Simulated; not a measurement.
A computed series for MgS: response to strain

Consider MgS in the rock salt structure (space group Fm-3m, No. 225; a = 5.230 Å). Axes: x, y, z lie along the cube axes.

Strains are applied to the cell and any free atomic positions relax; under biaxial strain the out-of-plane vector relaxes too; under stress the whole cell relaxes.

Computed with an electronic-structure code, PBE, PAW, cutoff 420 eV, no spin-orbit coupling, earlier PAW set.

```tsv
case	smallest direct gap	volume per atom	electron mass	band gap	gap character
base	3.60 eV	17.88 Å³	0.52 mₑ along k, 0.29 mₑ across (at X)	2.76 eV	indirect, Γ → X
biaxial strain −2.36 %, plane normal [001], relaxed out of plane	3.76 eV	17.30 Å³	0.51 mₑ along k, 0.30 mₑ across (at X)	2.67 eV	indirect, Γ → X
biaxial strain −1.88 %, plane normal [110], relaxed out of plane	3.64 eV	17.40 Å³	–	2.57 eV	indirect, Γ → X
isotropic strain +1.30 %	3.31 eV	18.58 Å³	0.52 mₑ along k, 0.29 mₑ across (at X)	2.67 eV	indirect, Γ → X
uniaxial strain ε_yy = −1.13 %	…	17.68 Å³	0.51 mₑ along k, 0.30 mₑ across (at X)	…	indirect, Γ → M
uniaxial stress, 5 GPa tension along x	3.19 eV	18.49 Å³	0.49 mₑ along k, 0.31 mₑ across (at X)	2.45 eV	indirect, Γ → X
```

Q: Complete the table.

A: 
- uniaxial strain ε_yy = −1.13 %, smallest direct gap: 3.68 eV
- uniaxial strain ε_yy = −1.13 %, band gap: 2.73 eV

Effective masses come from finite differences of ±0.01 Å⁻¹. Along k means along the line from Γ to the band edge. Beyond what the load breaks, stability against distortions was not tested. k-point labels follow each cell's own Brillouin zone.
